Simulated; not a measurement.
BeNi under a change: biaxial strain +1.71 %, plane normal [110], relaxed out of plane

Start from BeNi in the CsCl type structure (space group Pm-3m, No. 221; a = 2.584 Å; not spin-polarised; a cell from a computed database, its experimental status unchecked; relaxed with 0.1 eV smearing). Axes: x, y, z lie along the cube axes.

One thing is altered: tensile biaxial strain of 1.71 % in the plane normal to [110], as in epitaxy on a mismatched substrate; the out-of-plane cell vector and the atoms relax.

Calculations: unnamed code, PBEsol, PAW, cutoff 420 eV, no SOC. k-mesh 22×22×22 (Γ-centred); smearing 0.1 eV (Fermi–Dirac).

The volume per atom goes up by 0.196 Å³ to 8.82 Å³ and the shortest interatomic distance drops by 0.004 Å, from 2.238 Å to 2.234 Å. The energy increases by 5.9 meV/atom and the pressure (mean of the normal stresses, compression positive) goes from zero to -4.1 GPa. The band gap stays zero and the out-of-plane strain comes out as -1.14 %. The ratio −ε⊥/ε∥ comes out as 0.67 and the mean in-plane stress (compression positive) is -6.2 GPa.

Stability against distortions was not tested. Starting moments died away, wholly or in part, for the base; another magnetic solution may exist. All final runs are without spin polarisation.
